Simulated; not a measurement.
Start of a relaxation of Pt-slab on hBN (a run towards one local minimum of the spacing) (the planes next to the gap being B/N below and Pt above; layers strained to one cell):

```xyz
20
Lattice="5.0176 0.0000 0.0000 -2.5088 4.3454 0.0000 0.0000 0.0000 27.9070" Properties=species:S:1:pos:R:3 pbc="T T T"
B      0.0000     1.4485     9.5000
B     -1.2544     3.6212     9.5000
B      2.5088     1.4485     9.5000
B      1.2544     3.6212     9.5000
N      1.2544     0.7242     9.5000
N      0.0000     2.8969     9.5000
N      3.7632     0.7242     9.5000
N      2.5088     2.8969     9.5000
Pt    -0.8363     4.3454    11.6000
Pt     1.6725     2.8969    11.6000
Pt    -0.8363     1.4485    11.6000
Pt     2.5088     1.4485    13.8690
Pt     2.5088     4.3454    13.8690
Pt     0.0000     2.8969    13.8690
Pt     0.8363     4.3454    16.1380
Pt    -1.6725     2.8969    16.1380
Pt     0.8363     1.4485    16.1380
Pt    -0.8363     4.3454    18.4070
Pt     1.6725     2.8969    18.4070
Pt    -0.8363     1.4485    18.4070
```

Calculation: PBE+D3(BJ) (plane waves to 420 eV, PAW). No spin–orbit coupling. Its k-point mesh 9×9×1, Fermi–Dirac width 0.05 eV. A dipole correction is on.

Held fixed: the whole cell; x and y of atoms 15, 16, 17, 18, 19, 20 are held; free forces relaxed under 0.012 eV/Å.

Problem. What does it relax into, and how much energy is released?

Solution. The energy falls by 2.466 eV, and the end has space group P3, which the start had and the run cannot lower; the largest move of an atom within the cell is 0.561 Å (N6).

```xyz
20
Lattice="5.0176 0.0000 0.0000 -2.5088 4.3454 0.0000 0.0000 0.0000 27.9070" Properties=species:S:1:pos:R:3 pbc="T T T"
B      0.0003     1.4494     8.9628
B     -1.2538     3.6204     8.9628
B      2.5088     1.4485     8.9632
B      1.2535     3.6210     8.9628
N      1.2549     0.7239     8.9529
N      0.0000     2.8969     8.9385
N      3.7633     0.7248     8.9529
N      2.5083     2.8967     8.9529
Pt    -0.8384     4.3409    12.1298
Pt     1.6698     2.9010    12.1298
Pt    -0.8313     1.4488    12.1298
Pt     2.5088     1.4485    14.3102
Pt     2.5088     4.3454    14.3129
Pt     0.0000     2.8969    14.3100
Pt     0.8363     4.3454    16.4224
Pt    -1.6725     2.8969    16.4224
Pt     0.8363     1.4485    16.4224
Pt    -0.8363     4.3454    18.6011
Pt     1.6725     2.8969    18.6011
Pt    -0.8363     1.4485    18.6011
```
